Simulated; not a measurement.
Input of the mobility step, PBE, finite-displacement electron-phonon coupling, linearised Boltzmann equation run with an electronic-structure code, Si (Fd-3m).

Input:
```
crystal:
  lattice:
    - [0.0, 2.7350983569, 2.7350983569]
    - [2.7350983569, 0.0, 2.7350983569]
    - [2.7350983569, 2.7350983569, 0.0]
  atoms:
    - { symbol: Si, position: [0.0, 0.0, 0.0] }
    - { symbol: Si, position: [0.25, 0.25, 0.25] }
kpoints:
  mp_grid: { grid: [8, 8, 8] }
hamiltonian:
  xc: pbe
  pseudopotentials: { kind: paw }
scf:
  occupations: { method: fixed }
phonons:
  supercell: [4, 4, 4]
  carrier_mobility: { temperatures: [150, 200, 250, 300, 350, 400, 500, 600] }
```

An excerpt of its output:

```
--- Carrier mobility (electrons): potentials and phonons of a 4×4×4 supercell ---
  scattering by the run's harmonic phonons alone; scattering by impurities, by other carriers and their screening is left out, and so is spin–orbit coupling
  band edge at 6.6131 eV
  valley at (0.0000 0.4184 0.4184), 6 points alike, 0.00 meV above the edge
  a displaced site's charge and quadrupole, each over the dielectric constant: up to 0.000 e and 0.552 e·Å; the charges' sum missed by 0.097 e
  the run chose the mesh 98×98×98 (1.5 steps from a valley's bottom to the thermal energy of 150 K, as the couplings on a denser one leave too little of the memory); type phonons.carrier_mobility.mesh for another
  mobility, cm²/(V·s), of a tensor a third of its trace; what the velocities' spread within the cells of the mesh adds; mean energy transported, in kT; Lorenz number, in (k/e)²:
           mesh  steps/k_T     T (K)         cm⁻³     solution         MRTA        SERTA  in cells    energy    Lorenz
       98×98×98       1.48    150.00          few     6.4912e3     6.4626e3     6.1926e3    7.62 %     1.803     1.338
       98×98×98       1.71    200.00          few     3.4268e3     3.4156e3     3.2902e3    5.83 %     1.727     1.219
       98×98×98       1.91    250.00          few     2.0485e3     2.0434e3     1.9776e3    4.80 %     1.675     1.209
       98×98×98       2.09    300.00          few     1.3430e3     1.3403e3     1.3019e3    4.12 %     1.643     1.239
       98×98×98       2.26    350.00          few     9.4149e2     9.4000e2     9.1565e2    3.64 %     1.624     1.278
       98×98×98       2.41    400.00          few     6.9356e2     6.9264e2     6.7621e2    3.28 %     1.612     1.319
       98×98×98       2.70    500.00          few     4.1780e2     4.1739e2     4.0886e2    2.76 %     1.601     1.400
       98×98×98       2.96    600.00          few     2.7704e2     2.7682e2     2.7185e2    2.40 %     1.601     1.478
       49×49×49       0.74    150.00          few     6.7857e3     6.7578e3     6.6715e3   28.78 %     1.760     1.325
       49×49×49       0.85    200.00          few     3.5092e3     3.4982e3     3.4488e3   22.82 %     1.701     1.218
       49×49×49       0.95    250.00          few     2.0766e3     2.0715e3     2.0428e3   19.08 %     1.659     1.212
       49×49×49       1.05    300.00          few     1.3542e3     1.3516e3     1.3337e3   16.51 %     1.633     1.241
       49×49×49       1.13    350.00          few     9.4666e2     9.4519e2     9.3325e2   14.63 %     1.616     1.280
       49×49×49       1.21    400.00          few     6.9612e2     6.9521e2     6.8683e2   13.19 %     1.606     1.320
       49×49×49       1.35    500.00          few     4.1856e2     4.1815e2     4.1352e2   11.12 %     1.597     1.400
       49×49×49       1.48    600.00          few     2.7731e2     2.7709e2     2.7427e2    9.71 %     1.599     1.478
  SERTA leaves out what is scattered into a state
  not converged in the mesh: from the mesh of half the divisions the mobility moves by up to 4.54 %; 7.6 % of it stand in the velocities' spread within the cells; MRTA moves by up to 4.57 %
  the changes of the potential over all sites missed a rigid shift's by 0.01 % (the site terms' by 0.08 %)
  the long waves of the potentials, up to 0.497 1/Å, are read off 3 elongated supercells
  the phonons are corrected at the wavevectors of the elongated supercells: the repeat alone misses a frequency there by up to 8.29 %, and what leaves one of them out by up to 5.29 %
```

Scattering by harmonic phonons alone: no impurities, screening or carrier-carrier scattering, bands fixed at 0 K. From a coarser fine mesh the values given move by up to 5 %. The mesh was bound by memory.
